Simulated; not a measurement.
Start from AgBr in the rock salt structure (space group Fm-3m, No. 225).

```
CELL_PARAMETERS angstrom
      0.00000     2.89217     2.89217
      2.89217     0.00000     2.89217
      2.89217     2.89217     0.00000
ATOMIC_POSITIONS crystal
  Ag 0.00000 0.00000 0.00000
  Br 0.50000 0.50000 0.50000
```

All numbers come from r2SCAN/PAW, no spin-orbit coupling.

Base values:

- Valley order = Γ 1.29 eV; X along ⟨100⟩ 2.24 eV
- Density = 6.44 g/cm³

It is then changed as follows: hydrostatic tension (pressure −1 GPa).

Problem. What happens to the valley order?

Solution. The valley order (the lowest conduction-band minima on the path, energy above the VBM, named in the base's zone) becomes Γ 1.29 eV; X along ⟨100⟩ 2.29 eV (base: Γ 1.29 eV; X along ⟨100⟩ 2.24 eV).

Problem. How does this affect the mean gap deformation potential ΔEg/Δln V?

Solution. The mean gap deformation potential ΔEg/Δln V amounts to +0.1 eV.

Problem. How does this affect the density?

Solution. The density decreases by 0.15 g/cm³, from 6.44 g/cm³ to 6.29 g/cm³.

Load acts through the strain it causes; cell and atoms are relaxed under it. Stability against distortions was not tested.
